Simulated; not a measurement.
A junction of BaS and NaI (rock salt type) with the (110) plane, the lattice of BaS, plain interfaces has a valence offset of -0.29 eV and a conduction offset of +1.15 eV (NaI less BaS; cell of 7/7 layers).

Plane-wave PAW runs of the program at 420 eV without spin–orbit coupling: superlattices relaxed at PBE give the line-up of the potential, and HSE06 the edges of the strained bulks, on coarser meshes and at the points of PBE's edges. Conduction edges are the lowest valleys, and lattices are PBE's, which mostly lie over measured ones. Materials are held in the type named, stable or not, and perovskites are cubic and untilted by symmetry.

The pair is picked from cases where an offset moves by 0.05 eV or more; larger jumps than 0.2 eV per 1 % of strain, or 0.6 eV, are left out as doubtful line-ups.

**Question.** How do they change on going to the lattice of NaI, all else kept?

**Answer.** The valence offset moves by -0.16 eV to -0.45 eV, and the conduction offset moves by -0.12 eV to +1.03 eV.
